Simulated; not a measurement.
Input for TiS2 alone, frozen as in the stack (TiS2 octahedral (1T)):

Input:
```yaml
crystal:
  lattice:
    - [3.371984317, 0.0, 0.0]
    - [-1.685992159, 2.92022408, 0.0]
    - [0.0, 0.0, 24.21]
  atoms:
    - { symbol: S, position: [0.666666667, 0.333333333, 0.380464967] }
    - { symbol: Ti, position: [0.0, 0.0, 0.439248891] }
    - { symbol: S, position: [0.333333333, 0.666666667, 0.498507815] }
  symmetry: { detect: true }
basis:
  ecutwfc: 500
  ecutrho_ratio: 4
  xc_grid: 4
kpoints:
  mp_grid: { grid: [15, 15, 1] }
hamiltonian:
  xc: r2scan
  dispersion: none
  pseudopotentials: { kind: paw }
scf:
  n_extra_bands: 13
  occupations: { method: fermi_dirac, width: 0.05 }
  convergence: { dr2_threshold: 0.000000001 }
output:
  eigenvalues: true
efield:
  axis: 3
  dipole_correction: true
```

Calculation: r2SCAN (plane waves to 500 eV, PAW). Spin–orbit coupling is left out; the runs are not spin-polarised. Its k-point mesh 15×15×1, Fermi–Dirac width 0.05 eV. A dipole correction is on.

Task: What does the end of the output print (band table and long remarks left out, numbers rounded to eight decimals)?

Result: 
```
SCF converged after 13 iterations
an eigenvalue changed by more than its tolerance at an iteration that met the thresholds in force, so the SCF went on 2 times, its first undamped step at …
Free energy (F): -4320.436744 eV
Harris-Foulkes:  -4320.436744 eV  (|F-HF|=4.64e-11)
Internal energy: -4320.434912 eV  (E = F + TS)
E sigma→0 (E₀):  -4320.435828 eV
Entropy (-TS):   -0.001832 eV (-0.611 meV/atom)
Fermi energy:    -2.616009 eV
Dipole field:    D = -0.001376 V/Å  (p = -0.001812 e·Å, saw-weighted, corrected)
Work function:   Φ+ = 5.9168 eV   Φ− = 5.8835 eV
Levels:          The Fermi level and band energies are counted from a zero that moves with the ramp; work functions are not
--- Per-component energies (eV) ---
  E_band       = -484.311184
  E_kinetic    = 485.786507
  E_local      = -16179.037842  (includes V_loc(G=0)·N_el)
  E_nonlocal   = 61.439780
  E_hartree    = 7820.217779
  E_xc         = -277.497702
  E_vxc        = -323.423031  (∫ρ·V_xc dr)
  E_paw        = -2274.221608  (= ΣΔE_a)
  E_vpaw       = -187.756180  (= ΣTr[D̂ρ^β])
  E_aug_tail   = 0.000094  (compensation charges beyond the density's cutoff)
  E_vtau       = 18.243495  (kinetic-family band-sum trace: ∫τ·v_τ [+ j·A + Jᵃ·Aᵃ] dr)
  E_efield     = 0.000001  (sawtooth field / dipole correction)
  E_vefield    = -0.000092  (∫n·V_field dr)
  E_ewald      = 6043.351071
  E_core_change = -0.472991  (= ΣΔE_core)
  E_smearing   = -0.001832  (= −TS)
  E_closure    = 0.000000  (closes the sum)
  Σ components = -4320.436744   (vs F -4320.436744, Δ=0.00e0)
```

Cost: about 25 core-seconds (a rough figure).
